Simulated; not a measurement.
The parent structure is Mg₂Sn (space group Fm-3m, No. 225; a = 6.8176 Å; relaxed with 0.1 eV smearing). Axes: x, y, z lie along the cube axes.

Computed with plane-wave PAW DFT at the PBE level (unnamed code 420 eV), no SOC.

Base values:

The shortest interatomic distance is 2.952 Å.

The change: uniaxial strain ε_zz = +2.50 %, all other strain components held at zero; the atoms relax in the strained cell.

Q: Estimate the effect on the energy relative to the base.

A: The energy increases by 3.5 meV/atom.

Q: What happens to the shortest interatomic distance?

A: The shortest interatomic distance rises by 0.025 Å, from 2.952 Å to 2.977 Å.

Q: How does this affect the stress?

A: The stress (xx, yy, zz, yz, xz, xy; compression positive) comes out as (-0.6, -0.6, -1.7, 0.0, 0.0, 0.0) GPa.

No phonon test of stability was made.
